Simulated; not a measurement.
The reference is BeTe in the zinc blende structure (space group F-43m, No. 216; a = 5.664 Å). Axes: x, y, z lie along the cube axes.

Level of theory: PBE, PAW, cutoff 420 eV, scalar-relativistic without spin-orbit coupling.

Before the change:

The pressure is 0.01 GPa, the electron mass comes out as 1.9 mₑ along k, 0.26 mₑ across (at X) and the valley order is X along ⟨100⟩ 2.03 eV; L along ⟨111⟩ 3.04 eV.

The change: biaxial strain −3.00 %, plane normal [001], relaxed out of plane (Cartesian); in-plane vectors clamped, the third vector and the atoms free.

What does the calculation give for the pressure, ratio −ε⊥/ε∥, electron mass and valley order after the change?

The pressure (mean of the normal stresses, compression positive) grows by 2.36 GPa to 2.37 GPa; the ratio −ε⊥/ε∥ comes out as 0.74; the electron mass becomes 1.7 mₑ along k, 0.26 mₑ across (at X) (base: 1.9 mₑ along k, 0.26 mₑ across (at X)); the valley order (the lowest conduction-band minima on the path, energy above the VBM, named in the base's zone) becomes X along [010] 1.71 eV; X along [001] 2.09 eV; L along [111] 2.93 eV (base: X along ⟨100⟩ 2.03 eV; L along ⟨111⟩ 3.04 eV).

With Te present, leaving out spin-orbit coupling can change the band edges. The levels and masses belong to the bands next to the band gap. Effective masses come from finite differences of ±0.01 Å⁻¹. Along k means along the line from Γ to the band edge. Whether these cells are dynamically stable was not tested.
